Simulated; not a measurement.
Cost and result by functional for the surface energy, mean of two unlike faces, of the (101) surface of TiAl3 in its 1x1 cell (cut with top plane Ti, bottom plane Al), outermost plane spacing 0.88 Å in the ideal cut, in the program (plane waves, PAW). Single points on the PBE structure, on one kind of machine; costs are rough ratios of the slab run's core time (references not counted) to the cheapest single point. r2SCAN's cost holds its higher cutoff (500 against 420 eV). Differences are taken against r2SCAN for comparison alone: no measured value is at hand, so the table doesn't rank accuracy.

Model: 12-atom slab, Al9Ti3, 9.7 Å thick at the start (thin: gaps and levels are the slab's own), 11x8x1 mesh, Fermi-Dirac 0.1 eV, dipole correction, all atoms relaxed; held to the part of the start's symmetry that mesh and held atoms allow; no spin, no spin-orbit, no U. These notes are the PBE run's.

| functional | relative cost | surface energy, mean of two unlike faces, (J/m²) | less r2SCAN (J/m²) |
|---|---|---|---|
| RPBE | 1 | 2.03 | -0.32 |
| LDA | 1 | 2.42 | 0.07 |
| PBEsol | 1 | 2.36 | 0.01 |
| r2SCAN | 2 | 2.35 | 0.00 |
| PBE (the relaxed run's value) | – | 2.16 | -0.19 |

The values span 0.40 J/m², while the single points' costs differ by a factor of roughly 2. Differences are of unrounded values.

The program is a code for electronic structure.
